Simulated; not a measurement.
C on the 1x1 (111) surface of rock-salt TiN (cut with top plane N), one in a 1x1 cell, started at the site 'bridge N (span 1.7 Å)'

Host crystal: rock-salt TiN, a metal or without a clear band gap (PBE).

Calculation: PBE (plane waves to 420 eV, PAW).

Set-up: 8 atoms, 6.9 Å thick at the start under the adsorbate (thin: gaps and levels are the slab's own); mesh 10x10x1; 0.1 eV smearing; dipole correction on; 3 atoms held, the rest relaxed; start symmetry kept, larger cells not searched; no spin, no spin-orbit, no U, no dispersion correction. At the end it is bonded to N. In PBE it is, or lies within 0.03 eV of, the lowest of the starts that converged.

- energy of the end state, in which the adsorbate paired with a surface N atom, against an atom of graphite = 1.98 eV
- work function of the top face = 7.11 eV
- change of the step from the bottom to the top vacuum level, against the clean slab = 0.13 eV
- energy released by relaxation = 2.73 eV
- height of the binding atom over the mean of the host atoms within 0.3 Å of the top one = 121.0 pm
- largest move of a host atom = 0.30 Å
- note = in the relaxation the adsorbate left its starting site by 0.9 Å
- cost = roughly 4 core-minutes

A negative adsorption energy means that the adsorbate is more stable on the surface than in its reference.
